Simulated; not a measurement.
How far PBE-D3(BJ) and PBEsol-D3(BJ) part for BN, B on a N site (antisite)

Start from an 8-atom supercell of BN in the h-BN type structure (space group P6_3/mmc, No. 194; a = 2.5058 Å, c = 6.6162 Å; layered, stacked along the Cartesian z axis) at its relaxed geometry.

(Cell as relaxed with PBE-D3(BJ).)

Levels (PAW, earlier PAW set): PBE-D3(BJ) (420 eV, scalar-relativistic without spin-orbit coupling); PBEsol-D3(BJ) (420 eV, no SOC).

Each level relaxes its own structure.

Modification: a neutral B on a N site (antisite), atoms relaxed at fixed cell, starting from a slightly rattled geometry. At both levels the layer with the defect slides as a whole against the other layer, and the displacements below include this slide; they are not local relaxation alone.

```csv
quantity,PBE-D3(BJ),PBEsol-D3(BJ)
pressure,5.4 GPa,[?]
shift of the substituted atom off its lattice site,1.57 Å,[?]
largest displacement of a host atom from its site in the perfect cell,1.37 Å,[?]
```

What does PBEsol-D3(BJ) give?


- pressure, PBEsol-D3(BJ): 5.4 GPa
- shift of the substituted atom off its lattice site, PBEsol-D3(BJ): 1.60 Å
- largest displacement of a host atom from its site in the perfect cell, PBEsol-D3(BJ): 1.38 Å

The two agree on the pressure. Neither level is exact; PBEsol-D3(BJ) is the comparison here, not a measurement.

Other magnetic orders, which the real material may have, were not ruled out. The cell is small, so the values are those of an ordered compound at a high defect concentration; dilute-limit values will differ. The mesh was chosen for an insulator and is coarse for the gapless case. Starting moments died away, wholly or in part, for B on a N site (antisite); another magnetic solution may exist.
